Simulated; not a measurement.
Structures of equal composition on the (111) surface of germanium: P on one of 1 surface atoms, no caps; P on one of 1 atoms under the surface, no caps. The slabs share one bottom face, and each structure is named by its start. These are constructed structures in small cells; real faces may alloy, dewet or reconstruct in larger ones, and not all known structures of the face are among them. Slabs of about 15 Å, Fermi-Dirac smearing of 0.025 eV. Bottom of the slabs: built like the top, H on every dangling bond, free. Relaxed from the named starts with such symmetry as they have, on meshes of like density; energies extrapolated to zero smearing; spin only where a row says so; no spin-orbit coupling, no U. Brackets mark spin-polarised runs, whose order is one that fits the cell.

These are PBE (plane waves to 420 eV, PAW) values and carry that method's errors.

Put the candidates in order of energy per 1x1 cell, lowest first, for PBE.

P on one of 1 atoms under the surface, no caps (0.000 eV, a narrow gap of 0.16 eV by band count), P on one of 1 surface atoms, no caps (0.072 eV, no gap on the mesh)
